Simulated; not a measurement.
SnS2: response to strain

Base system: SnS₂ in the CdI2 type structure (space group P-3m1, No. 164; layered, stacked along the Cartesian z axis).

```
SnS2
1.0
    3.66939     0.00000     0.00000
   -1.83470     3.17779     0.00000
    0.00000     0.00000     5.80621
Sn S
1 2
Direct
  0.00000   0.00000   0.00000
  0.33333   0.66667   0.25460
  0.66667   0.33333   0.74540
```

Cartesian axes are those of the cell as printed.

Strains are applied to the cell and any free atomic positions relax; under biaxial strain the out-of-plane vector relaxes too.

Level of theory: Kohn–Sham DFT with the PBE-D3(BJ) functional, run with PAW and 420 eV plane waves, no SOC.

Candidates:
(a) uniaxial strain ε_zz = +3.14 %
(b) uniaxial strain ε_yy = −1.62 %
(c) biaxial strain −4.10 %, plane normal [001], relaxed out of plane
(d) biaxial strain −3.59 %, plane normal [001], relaxed out of plane

Base values:

The band gap is 1.27 eV.

### Question
Order them by band gap, highest first.

### Answer
(a) uniaxial strain ε_zz = +3.14 % (1.42 eV), (d) biaxial strain −3.59 %, plane normal [001], relaxed out of plane (1.33 eV), (c) biaxial strain −4.10 %, plane normal [001], relaxed out of plane (1.29 eV), (b) uniaxial strain ε_yy = −1.62 % (1.23 eV)

No phonon test of stability was made.
